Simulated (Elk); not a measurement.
The end of an Elk log for HRh (Fm-3m, 2 atoms in the cell) (DFT, LDA (PW92), all-electron FP-LAPW, Elk's shipped species files, LAPW+lo basis):

```
│ Self-consistent loop started │
│ Loop number : 1 │
 total energy                :     -4922.85354035
 total moment                :    1.318485757
│ Loop number : 2 │
 total energy                :     -4758.60889069
 total moment                :    1.361774790
RMS change in Kohn-Sham potential (target) :   0.4492604844     (  0.1000000000E-05)
Absolute change in total energy (target)   :    164.2446497     (  0.1000000000E-03)
│ Loop number : 3 │
 total energy                :     -4769.21656986
 total moment                :    1.062649479
RMS change in Kohn-Sham potential (target) :   0.2439758025     (  0.1000000000E-05)
   [... lines left out ...]
│ Loop number : 81 │
 total energy                :      4125.57511988
 total moment                :  -0.9875917456E-01
RMS change in Kohn-Sham potential (target) :    143.3910844     (  0.1000000000E-05)
Absolute change in total energy (target)   :    6939.006464     (  0.1000000000E-03)
│ Loop number : 82 │
 total energy                :      25225.0041615
 total moment                :  -0.7975514854E-02
RMS change in Kohn-Sham potential (target) :    508.7779238     (  0.1000000000E-05)
Absolute change in total energy (target)   :    22834.18066     (  0.1000000000E-03)
│ Loop number : 83 │
```

Main settings of its input:

- xctype = 3
- spinpol = true
- rgkmax = 7.5
- stype = 3
- swidth = 0.00367493 Ha
- ngridk = 5 5 5
- reducebf = 0.8
- gmaxvr = 6 1/bohr
- nxoapwlo = 1
- rmtscf = 0.89
- nempty = 10 per atom
- bfcmt = [[0.0, 0.0, 0.0], [0.0, 0.0, -0.25]]

Task: What can be behind this stop?

Result: The self-consistent loop diverged: the total energy jumps by thousands of hartree and the potential change grows instead of shrinking. In loop 83 the diagonalisation then failed, as the overlap matrix was not positive definite. The first suspect, not tested on its own here, is the low cutoff for the density and potential (gmaxvr = 6 1/bohr, which Elk raised to only 8.43).

The starting cell comes from a database of computed structures (which also holds hypothetical and non-ambient phases and stackings), without a prior relaxation at this level. Its lattice was rescaled by up to half a per cent. For this run, on top of that: lattice scaled by 0.98, and gmaxvr lowered from 14 to 6 1/bohr. Values depend on the basis (sphere radii, cutoffs, local orbitals), which need not be converged. In the last full loop the integrated charge misses about 15 of the 46 electrons, so none of its energies or moments mean anything.
